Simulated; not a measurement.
The parent structure is W in the diamond structure (space group Fd-3m, No. 227; a = 5.7554 Å; a hypothetical phase, not in the database extracts checked).

Perturbation: a hydrostatic pressure of 0.3 GPa.

Levels (PAW): PBEsol (420 eV, without spin-orbit coupling); PBEsol+SOC (420 eV, noncollinear with spin-orbit coupling).

The geometry is relaxed with PBEsol.

```
Property           Value
---------------  -------
PBEsol pressure  0.3 GPa
```

With PBEsol+SOC at the same geometry, the pressure rises by 0.4 GPa (0.3 GPa → 0.7 GPa).

Single points use the geometry relaxed with PBEsol. The spin-orbit shifts are approximate. Load acts through the strain it causes; cell and atoms are relaxed under it. No phonon test of stability was made. The runs without spin-orbit coupling are not spin-polarised.
